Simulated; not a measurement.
Input:

```yaml
crystal:
  lattice:
    - [0.00000, 2.80930, 3.12971]
    - [2.80930, 0.00000, 3.12971]
    - [2.80930, 2.80930, 0.00000]
  atoms:
    - { symbol: Hg, position: [0.00000, 0.00000, 0.00000] }
    - { symbol: S, position: [0.25000, 0.25000, 0.25000] }
```

All values below come from PBEsol, rigid bands (plane waves, PAW, scalar-relativistic). Condition of this run: biaxial stress xx = yy = 2 GPa (compression positive) (the target of the relaxation). Geometry: cell and atoms relaxed with PBEsol, then loaded as said.

Task: Is this a good metal at this level?

Result: No. No gap is resolved, and few carriers conduct, as in a semimetal or a zero-gap semiconductor. N(E_F) = 0.0182 states/eV a cell at 300 K and the Drude plasma energy along the best axis is 0.31 eV, against 9 to 13 eV for Cu, Ag and Al at such levels.

Spin-orbit coupling is left out; it can open or close a small gap.
